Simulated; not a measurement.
# SiS2 under a change: biaxial strain −3.36 %, plane normal [001], relaxed out of plane

Take SiS₂ (space group Ibam, No. 72; a = 6.3659 Å, b = 11.1133 Å, c = 5.5925 Å; made of chains) as the base. Axes: x, y, z lie along a, b, c of the conventional cell.

The change: biaxial strain −3.36 %, plane normal [001], relaxed out of plane (Cartesian); in-plane vectors clamped, the third vector and the atoms free.

Method: PBE, PAW, cutoff 420 eV, no spin-orbit coupling. Γ-centred 8×8×8 mesh, Fermi–Dirac width 0.05 eV.

The volume per atom shrinks by 2.17 Å³, from 32.97 Å³ to 30.80 Å³ and the space group remains Ibam (No. 72). The shortest interatomic distance is still 2.149 Å and the energy grows by 0.7 meV/atom. The band gap drops by 0.07 eV, from 3.10 eV to 3.03 eV and the gap character stays indirect, T → G₀–X (25 % along). The smallest direct gap decreases by 0.08 eV (3.42 eV → 3.34 eV) and the width of the top valence band rises by 0.03 eV to 0.78 eV. The out-of-plane strain is +0.03 % and the ratio −ε⊥/ε∥ amounts to 0.01. The mean in-plane stress (compression positive) is +0.1 GPa.

A biaxial case was relaxed in a doubled cell and then solved in the primitive one. Stability against distortions was not tested. No dispersion term is included, though the crystal is made of layers, chains or molecules, so its spacings can come out too wide.
